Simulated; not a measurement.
Related cells compared by their work function (top / bottom face where they differ).

Cell A: a slab of Al (fcc, Fm-3m) cut along (111), 80 atoms, hexagonal cell of 11.43 Å (113.1 Å²), symmetry P-3m1 within 0.02 Å, 9.4 Å thick under 16 Å of vacuum, in-plane vectors held at the crystal's; planes from bottom to top: Al16 × 5; all atoms within 0.5 Å of the crystal's sites, so no reconstruction; spin state with PBE: run without spin, k-point mesh 4×4×1.
```
CELL_PARAMETERS angstrom
     11.42999     0.00000     0.00000
      5.71499     9.89866     0.00000
      0.00000     0.00000    25.33255
ATOMIC_POSITIONS crystal
  Al 0.91667 0.16667 0.31420
  Al 0.16667 0.16667 0.31420
  Al 0.41667 0.16667 0.31420
  Al 0.66667 0.16667 0.31420
  Al 0.91667 0.41667 0.31420
  Al 0.16667 0.41667 0.31420
  Al 0.41667 0.41667 0.31420
  Al 0.66667 0.41667 0.31420
  Al 0.91667 0.66667 0.31420
  Al 0.16667 0.66667 0.31420
  Al 0.41667 0.66667 0.31420
  Al 0.66667 0.66667 0.31420
  Al 0.91667 0.91667 0.31420
  Al 0.16667 0.91667 0.31420
  Al 0.41667 0.91667 0.31420
  Al 0.66667 0.91667 0.31420
  Al 0.00000 0.00000 0.40791
  Al 0.25000 0.00000 0.40791
  Al 0.50000 0.00000 0.40791
  Al 0.75000 0.00000 0.40791
  Al 0.00000 0.25000 0.40791
  Al 0.25000 0.25000 0.40791
  Al 0.50000 0.25000 0.40791
  Al 0.75000 0.25000 0.40791
  Al 0.00000 0.50000 0.40791
  Al 0.25000 0.50000 0.40791
  Al 0.50000 0.50000 0.40791
  Al 0.75000 0.50000 0.40791
  Al 0.00000 0.75000 0.40791
  Al 0.25000 0.75000 0.40791
  Al 0.50000 0.75000 0.40791
  Al 0.75000 0.75000 0.40791
  Al 0.08333 0.08333 0.50000
  Al 0.33333 0.08333 0.50000
  Al 0.58333 0.08333 0.50000
  Al 0.83333 0.08333 0.50000
  Al 0.08333 0.33333 0.50000
  Al 0.33333 0.33333 0.50000
  Al 0.58333 0.33333 0.50000
  Al 0.83333 0.33333 0.50000
  Al 0.08333 0.58333 0.50000
  Al 0.33333 0.58333 0.50000
  Al 0.58333 0.58333 0.50000
  Al 0.83333 0.58333 0.50000
  Al 0.08333 0.83333 0.50000
  Al 0.33333 0.83333 0.50000
  Al 0.58333 0.83333 0.50000
  Al 0.83333 0.83333 0.50000
  Al 0.91667 0.16667 0.59209
  Al 0.16667 0.16667 0.59209
  Al 0.41667 0.16667 0.59209
  Al 0.66667 0.16667 0.59209
  Al 0.91667 0.41667 0.59209
  Al 0.16667 0.41667 0.59209
  Al 0.41667 0.41667 0.59209
  Al 0.66667 0.41667 0.59209
  Al 0.91667 0.66667 0.59209
  Al 0.16667 0.66667 0.59209
  Al 0.41667 0.66667 0.59209
  Al 0.66667 0.66667 0.59209
  Al 0.91667 0.91667 0.59209
  Al 0.16667 0.91667 0.59209
  Al 0.41667 0.91667 0.59209
  Al 0.66667 0.91667 0.59209
  Al 0.00000 0.00000 0.68580
  Al 0.25000 0.00000 0.68580
  Al 0.50000 0.00000 0.68580
  Al 0.75000 0.00000 0.68580
  Al 0.00000 0.25000 0.68580
  Al 0.25000 0.25000 0.68580
  Al 0.50000 0.25000 0.68580
  Al 0.75000 0.25000 0.68580
  Al 0.00000 0.50000 0.68580
  Al 0.25000 0.50000 0.68580
  Al 0.50000 0.50000 0.68580
  Al 0.75000 0.50000 0.68580
  Al 0.00000 0.75000 0.68580
  Al 0.25000 0.75000 0.68580
  Al 0.50000 0.75000 0.68580
  Al 0.75000 0.75000 0.68580
```

Cell B: a slab of Al (fcc, Fm-3m) cut along (111), 96 atoms, hexagonal cell of 11.43 Å (113.1 Å²), symmetry P3m1 within 0.02 Å, 10.1 Å thick under 16 Å of vacuum, in-plane vectors held at the crystal's; planes from bottom to top: Al16 × 5 | O16; added, foreign or displaced atoms, above the top plane: 16 times O bound to 3 Al at 1.80 Å; spin state with PBE: run without spin, k-point mesh 4×4×1.
```xyz
96
Lattice="11.4300 0.0000 0.0000 5.7150 9.8987 0.0000 0.0000 0.0000 26.0809" Properties=species:S:1:pos:R:3 pbc="T T T"
Al    11.4300     1.6498     7.9697
Al     2.8575     1.6498     7.9697
Al     5.7150     1.6498     7.9697
Al     8.5725     1.6498     7.9697
Al    12.8587     4.1244     7.9697
Al     4.2862     4.1244     7.9697
Al     7.1437     4.1244     7.9697
Al    10.0012     4.1244     7.9697
Al    14.2875     6.5991     7.9697
Al     5.7150     6.5991     7.9697
Al     8.5725     6.5991     7.9697
Al    11.4300     6.5991     7.9697
Al    15.7162     9.0738     7.9697
Al     7.1437     9.0738     7.9697
Al    10.0012     9.0738     7.9697
Al    12.8587     9.0738     7.9697
Al     0.0000     0.0000    10.3354
Al     2.8575     0.0000    10.3354
Al     5.7150     0.0000    10.3354
Al     8.5725     0.0000    10.3354
Al     1.4287     2.4747    10.3354
Al     4.2862     2.4747    10.3354
Al     7.1437     2.4747    10.3354
Al    10.0012     2.4747    10.3354
Al     2.8575     4.9493    10.3354
Al     5.7150     4.9493    10.3354
Al     8.5725     4.9493    10.3354
Al    11.4300     4.9493    10.3354
Al     4.2862     7.4240    10.3354
Al     7.1437     7.4240    10.3354
Al    10.0012     7.4240    10.3354
Al    12.8587     7.4240    10.3354
Al     1.4287     0.8249    12.6657
Al     4.2862     0.8249    12.6657
Al     7.1437     0.8249    12.6657
Al    10.0012     0.8249    12.6657
Al     2.8575     3.2996    12.6657
Al     5.7150     3.2996    12.6657
Al     8.5725     3.2996    12.6657
Al    11.4300     3.2996    12.6657
Al     4.2862     5.7742    12.6657
Al     7.1437     5.7742    12.6657
Al    10.0012     5.7742    12.6657
Al    12.8587     5.7742    12.6657
Al     5.7150     8.2489    12.6657
Al     8.5725     8.2489    12.6657
Al    11.4300     8.2489    12.6657
Al    14.2875     8.2489    12.6657
Al    11.4300     1.6498    14.9774
Al     2.8575     1.6498    14.9774
Al     5.7150     1.6498    14.9774
Al     8.5725     1.6498    14.9774
Al    12.8587     4.1244    14.9774
Al     4.2862     4.1244    14.9774
Al     7.1437     4.1244    14.9774
Al    10.0012     4.1244    14.9774
Al    14.2875     6.5991    14.9774
Al     5.7150     6.5991    14.9774
Al     8.5725     6.5991    14.9774
Al    11.4300     6.5991    14.9774
Al    15.7162     9.0738    14.9774
Al     7.1437     9.0738    14.9774
Al    10.0012     9.0738    14.9774
Al    12.8587     9.0738    14.9774
Al     0.0000     0.0000    17.3698
Al     2.8575     0.0000    17.3698
Al     5.7150     0.0000    17.3698
Al     8.5725     0.0000    17.3698
Al     1.4287     2.4747    17.3698
Al     4.2862     2.4747    17.3698
Al     7.1437     2.4747    17.3698
Al    10.0012     2.4747    17.3698
Al     2.8575     4.9493    17.3698
Al     5.7150     4.9493    17.3698
Al     8.5725     4.9493    17.3698
Al    11.4300     4.9493    17.3698
Al     4.2862     7.4240    17.3698
Al     7.1437     7.4240    17.3698
Al    10.0012     7.4240    17.3698
Al    12.8587     7.4240    17.3698
O      5.7150     8.2489    18.0943
O      8.5725     8.2489    18.0943
O     11.4300     8.2489    18.0943
O     14.2875     8.2489    18.0943
O      1.4287     0.8249    18.0943
O      4.2862     0.8249    18.0943
O      7.1437     0.8249    18.0943
O     10.0012     0.8249    18.0943
O      2.8575     3.2996    18.0943
O      5.7150     3.2996    18.0943
O      8.5725     3.2996    18.0943
O     11.4300     3.2996    18.0943
O      4.2862     5.7742    18.0943
O      7.1437     5.7742    18.0943
O     10.0012     5.7742    18.0943
O     12.8587     5.7742    18.0943
```

Plane-wave PAW calculations with the program, its default PAW set, cutoff 420 eV, 500 eV for r2SCAN. The structures are at rest with PBE, within the held lattices; other levels are single points on them. Neutral cells; Fermi-Dirac smearing of at most 0.10 eV in the solids, energies taken to zero width. The lattices are those relaxed with PBE, so at other levels the solids can be strained, which adds to the spread. Larger cells are relaxed from a start prepared with the learned potential CHGNet, on a coarser mesh till forces fall under 0.03 eV/Å, which some starts already meet. Cells are local rest points, mostly with their start's symmetry. Values are for these cell sizes. A dispersion term ran beside these levels; it doesn't touch the electrons. Vacuum level less Fermi level; the slabs are metallic.

Give the work function (top / bottom face where they differ) (eV) at the level PBE, cell by cell.


```tsv
cell	PBE
A	4.11
B	4.95 / 4.14
```

With PBE the top face's value of B exceeds that of A by 0.84 eV.

How do the other levels compare?


```csv
system,r2SCAN
A,4.16
B,5.07 / 4.20
```

With r2SCAN the top face's value of B exceeds that of A by 0.91 eV.
